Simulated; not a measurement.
**A self-consistent single point of BaCaHfSnO₆ (F-43m, 10 atoms in the cell) with the unnamed code**

Level of theory: PBE0, default PAW files made with PBE (plane waves; the unnamed code).

Input as run:

Unnamed-code input:
```yaml
# BaCaHfSnO6
crystal:
  lattice:
    - [0.000000, 4.117109, 4.117109]
    - [4.117109, 0.000000, 4.117109]
    - [4.117109, 4.117109, 0.000000]
  atoms:
    - { symbol: Ba, position: [0.250000, 0.250000, 0.250000] }
    - { symbol: Ca, position: [0.750000, 0.750000, 0.750000] }
    - { symbol: Hf, position: [0.000000, 0.000000, 0.000000] }
    - { symbol: Sn, position: [0.500000, 0.500000, 0.500000] }
    - { symbol: O, position: [0.750160, 0.249840, 0.249840] }
    - { symbol: O, position: [0.750160, 0.249840, 0.750160] }
    - { symbol: O, position: [0.249840, 0.750160, 0.750160] }
    - { symbol: O, position: [0.249840, 0.750160, 0.249840] }
    - { symbol: O, position: [0.750160, 0.750160, 0.249840] }
    - { symbol: O, position: [0.249840, 0.249840, 0.750160] }
basis:
  ecutwfc: 420.0 eV
kpoints:
  mp_grid:
    grid: [3, 3, 3]
hamiltonian:
  xc: pbe0
  pseudopotentials:
    kind: paw
scf:
  occupations:
    method: fixed
output:
  forces: true
  eigenvalues: true
  stress: true
```

Output, abridged:

```
WARN output.stress: scf.convergence.dr2_threshold = 1e-7 eV (the SCF's general default) is looser than the 1e-9 eV advised for a printed stress (1e-10 eV for …
WARN output.stress: scf.exx.energy_threshold = 1e-6 eV is looser than the 1e-7 eV advised for a stress under a hybrid functional (1e-8 eV for each atom of the …
WARN dft: RAYON_NUM_THREADS=1 ignored (pool sized by the plan → 1); use --threads N
Pseudopotentials: kind: paw
Pseudopotential: Ba, paw, valence charge 10
Pseudopotential: Ca, paw, valence charge 10
Pseudopotential: Hf, paw, valence charge 26
Pseudopotential: Sn, paw, valence charge 14
Pseudopotential: O, paw, valence charge 6
davidson cushion auto → on  (no smearing: the cushion is to keep the highest requested band from converging to the state above it …
Crystal: 10 atoms, lattice volume = 139.575 Å³
Basis set: ecut = 420 eV, 2733 PW (Γ), exchange–correlation on 80×80×80 points (8 copies of the dense FFT grid, shifted against one another)
Bands: 58, of which v1, the nominal top of the filled ones, is band 48 counted from 1 (47 counted from 0)
Symmetry: 24 space group operations
Space group: F-43m (ITA 216), of the structure as read, at distance tolerance 5.2e-5 Å
k-points: 4 of 27 (time reversal used)
PAW frozen core: Ba, regenerated for the run's functional, and the local potential with it
PAW frozen core: Ca, regenerated for the run's functional, and the local potential with it
PAW frozen core: Hf, regenerated for the run's functional, and the local potential with it
PAW frozen core: Sn, regenerated for the run's functional, and the local potential with it
PAW frozen core: O, regenerated for the run's functional, and the local potential with it
Initial density: superposition of atomic densities (neutral atoms: chi_scale 0, normalization atom), corrected by the library's trained network
Initial wavefunctions: pseudopotential atomic-orbital guess
Eigensolver: davidson
Functional: x = pbe(κ = 0.804, μ = 0.2195149727645171), c = pbe(β = 0.06672455060314922), warm-up for x = 0.75 pbe(κ = 0.804, μ = 0.2195149727645171) + 0.25 exact, c = pbe(β = 0.06672455060314922)
   [... inner SCF lines left out ...]
SCF 1 stopped early in 2 iterations: F = -32928.651083 eV  dr2 = 1.44e-3
Functional: x = 0.75 pbe(κ = 0.804, μ = 0.2195149727645171) + 0.25 exact, c = pbe(β = 0.06672455060314922)
Exchange kernel: α = 0.2500, full range, Wigner–Seitz truncation, v(0) = 8395.1032 eV·Å³, q-mesh 3×3×3, nearest image of the exchange supercell L = 17.47 Å, …
SCF 2 stopped early in 8 iterations: F = -32934.594007 eV  dr2 = 3.57e-6
hybrid outer 1: dexx = +6.105e-2 eV, tail = 1.23e-3 eV
Exchange kernel: α = 0.2500, full range, Wigner–Seitz truncation, v(0) = 8395.1032 eV·Å³, q-mesh 3×3×3, nearest image of the exchange supercell L = 17.47 Å, …
SCF 3 converged in 5 iterations: F = -32934.593013 eV  dr2 = 1.87e-9
hybrid outer 2: dexx = +4.843e-6 eV, tail = 3.22e-7 eV, Δε = 7.44e-3 eV (about 3.40e-4 eV left of the loop's levels), ΔF = 7.33e-3 eV/Å (tail 1.58e-3)
Exchange kernel: α = 0.2500, full range, Wigner–Seitz truncation, v(0) = 8395.1032 eV·Å³, q-mesh 3×3×3, nearest image of the exchange supercell L = 17.47 Å, …
SCF 4 converged in 2 iterations: F = -32934.593013 eV  dr2 = 1.01e-9
hybrid outer 3: dexx = +4.378e-9 eV, tail = 2.76e-9 eV, Δε = 1.36e-4 eV (about 2.33e-5 eV left of the loop's levels), ΔF = 2.59e-5 eV/Å (tail 2.61e-4)
hybrid SCF converged: 3 outer / 15 inner (+2 warm-up), last move |dexx| = 4.38e-9 eV, tail = 2.76e-9 eV
Stability not checked (fock_operator)
Free energy (F): -32934.593013 eV
Frozen-core exchange: fock
Harris-Foulkes:  -32934.593013 eV  (|F-HF|=2.33e-10)
Internal energy: -32934.593013 eV  (E = F + TS)
E sigma→0 (E₀):  -32934.593013 eV
Fermi energy:    8.632097 eV
--- Per-component energies (eV) ---
  E_band       = -487.093718
  E_kinetic    = 2112.879965
  E_local      = -10695.736278  (includes V_loc(G=0)·N_el)
  E_nonlocal   = -885.736029
  E_hartree    = 4856.690691
  E_xc         = -1100.273573
  E_vxc        = -953.078316  (∫ρ·V_xc dr)
  E_exx        = -357.007147  (= α·E_x^exact, valence–valence)
  E_paw        = -18077.328264  (= ΣΔE_a)
  E_vpaw       = 935.194204  (= ΣTr[D̂ρ^β])
  E_aug_tail   = 0.014764  (compensation charges beyond the density's cutoff)
  E_ewald      = -8789.031865
  E_core_change = 0.934723  (= ΣΔE_core)
  E_smearing   = -0.000000  (= −TS)
  E_closure    = -0.000000  (closes the sum)
  Σ components = -32934.593013   (vs F -32934.593013, Δ=7.28e-12)
--- Forces (eV/Å), atoms counted from 1 ---
  atom   1  Ba    -0.00000000     0.00000000     0.00000000
  atom   2  Ca     0.00000000    -0.00000000     0.00000000
  atom   3  Hf    -0.00000000    -0.00000000     0.00000000
  atom   4  Sn    -0.00000000     0.00000000    -0.00000000
  atom   5  O      0.42729680    -0.00000000     0.00000000
  atom   6  O     -0.00000000    -0.42729680     0.00000000
  atom   7  O     -0.42729680    -0.00000000     0.00000000
  atom   8  O      0.00000000     0.42729680    -0.00000000
  atom   9  O     -0.00000000     0.00000000    -0.42729680
  atom  10  O      0.00000000    -0.00000000     0.42729680
  max |Σ_I F_I| component: 1.11e-16 eV/Å
--- Stress (GPa, compression-positive) ---
       -2.159429      -0.000000      -0.000000
        0.000000      -2.159429       0.000000
       -0.000000       0.000000      -2.159429
  P = ⅓ Tr σ = -2.1594 GPa (-21.594 kbar)
  The stress holds the Pulay correction. Without it, at fixed plane waves, as pw.x and ABINIT print it: P = -2.5953 GPa
--- Band table (eV) ---
  k-point 0: bands = ["-53.8384", "-34.0462", "-21.4076", "-21.4076", "-21.4076", "-17.5187", "-13.5191", "-13.5191", "-13.5191", "-13.0169", "-13.0169", "-12.3135", "-12.3135", "-12.3135", "-10.3143", "-8.9002", "-8.9002", "-8.9002", "-8.3546", [...]
  k-point 1: bands = ["-53.8383", "-34.0462", "-21.4109", "-21.4084", "-21.4084", "-17.5024", "-13.5347", "-13.5236", "-13.5236", "-12.9919", "-12.9919", "-12.3138", "-12.3138", "-12.3137", "-10.0495", "-9.3371", "-9.2539", "-9.2539", "-7.9857", [...]
  k-point 2: bands = ["-53.8384", "-34.0462", "-21.4110", "-21.4087", "-21.4087", "-17.4967", "-13.5471", "-13.5241", "-13.5241", "-13.0148", "-13.0055", "-12.3139", "-12.3139", "-12.3137", "-10.1164", "-9.3698", "-8.9283", "-8.9283", "-8.3378", [...]
  k-point 3: bands = ["-53.8384", "-34.0462", "-21.4120", "-21.4091", "-21.4089", "-17.4913", "-13.5440", "-13.5330", "-13.5259", "-13.0130", "-12.9912", "-12.3156", "-12.3140", "-12.3119", "-9.9748", "-9.4887", "-9.2605", "-8.9056", "-8.3306", [...]
```

The run converged, with 17 iterations in all over 4 SCF loops.

The starting cell comes from a database of computed structures (which also holds hypothetical and non-ambient phases and stackings), without a prior relaxation at this level. Its lattice was rescaled by a random factor within 2.5 % of one. Spin-orbit coupling is off. The unnamed code's pressure includes its estimate of the finite-basis (Pulay) stress.

Cost on one core of a shared machine: roughly 70 s.
